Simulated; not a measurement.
Symmetric slabs, relaxed from ideal cuts in 1x1 cells, of elemental solids: surface energy (J/m²) by functional, in the program (plane waves, PAW). All structures are PBE's; the other columns are single points with references at the same level. No spin-orbit coupling, Hubbard U or dispersion. The thin Cd slab rearranged as it relaxed: pairs of layers merged into nearly flat ones, below the surface too, so its row isn't the surface energy of a (10-10) face on intact hcp Cd.

```csv
system,PBE,LDA,PBEsol,RPBE,r2SCAN
"hcp Cd (10-10), ideal cut with outer spacing 0.88 Å",0.31,0.69,0.56,0.13,0.48
"fcc Cu (332), ideal cut with outer spacing 0.39 Å",1.44,1.92,[?],1.22,1.69
"hcp Mg (11-20), ideal cut with outer spacing 1.60 Å",0.73,0.81,0.80,0.68,[?]
"alpha gallium (010), ideal cut with outer spacing 1.45 Å",0.84,1.16,1.06,0.70,1.15
"fcc Cu (111), ideal cut with outer spacing 2.10 Å",1.34,1.82,1.66,[?],1.59
"alpha gallium (110), ideal cut with outer spacing 0.74 Å",0.67,0.92,0.85,0.55,0.81
"fcc Pb (110), ideal cut with outer spacing 1.78 Å",0.34,0.48,[?],0.25,0.35
"bcc W (310), ideal cut with outer spacing 1.01 Å",3.76,4.16,4.09,3.58,4.08
"hcp Y (0001), ideal cut with outer spacing 2.84 Å",1.00,1.13,1.10,–,[?]
"bcc Mo (100), ideal cut with outer spacing 1.58 Å",3.22,3.65,3.55,3.03,3.48
"bcc W (111), ideal cut with outer spacing 0.92 Å",3.52,3.87,3.82,3.35,3.80
"fcc Rh (100), ideal cut with outer spacing 1.92 Å",2.39,3.00,2.81,2.13,2.64
```

Some entries are withheld; supply them.


- fcc Cu (332), ideal cut with outer spacing 0.39 Å, PBEsol: 1.77
- hcp Mg (11-20), ideal cut with outer spacing 1.60 Å, r2SCAN: 0.82
- fcc Cu (111), ideal cut with outer spacing 2.10 Å, RPBE: 1.13
- fcc Pb (110), ideal cut with outer spacing 1.78 Å, PBEsol: 0.44
- hcp Y (0001), ideal cut with outer spacing 2.84 Å, r2SCAN: 1.10

The rows are a random draw from the class, without slabs that broke up, higher cuts of a face and adsorbates that left their site. Mean shift from PBE over these rows: LDA 0.33 J/m² (from 0.08 to 0.62, 12 rows); PBEsol 0.25 J/m² (from 0.07 to 0.43, 12 rows); RPBE -0.17 J/m² (from -0.26 to -0.05, 11 rows); r2SCAN 0.20 J/m² (from 0.02 to 0.32, 12 rows).

The program is a first-principles code.
